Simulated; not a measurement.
Results of PBEsol (plane waves, PAW) for AlB2-type AlB2.

Settings: plane-wave cutoff 520 eV, 24×24×16 k mesh (along the axes of the cell as run), Fermi–Dirac smearing 0.05 eV, scalar-relativistic PAW data made under PBE.

Starting structure:

```
CELL_PARAMETERS angstrom
      3.01000     0.00000     0.00000
     -1.50500     2.60674     0.00000
      0.00000     0.00000     3.26000
ATOMIC_POSITIONS crystal
  Al 0.00000 0.00000 0.00000
  B  0.66667 0.33333 0.50000
  B  0.33333 0.66667 0.50000
```

Q: Into what structure does the relaxation of cell and atoms lead at this level, with the symmetry of the start kept?

A: The volume decreases by 0.7 %; final space group P6/mmm.
```
CELL_PARAMETERS angstrom
      2.99798     0.00000     0.00000
     -1.49899     2.59633     0.00000
      0.00000     0.00000     3.26357
ATOMIC_POSITIONS crystal
  Al 0.00000 0.00000 0.00000
  B  0.66667 0.33333 0.50000
  B  0.33333 0.66667 0.50000
```
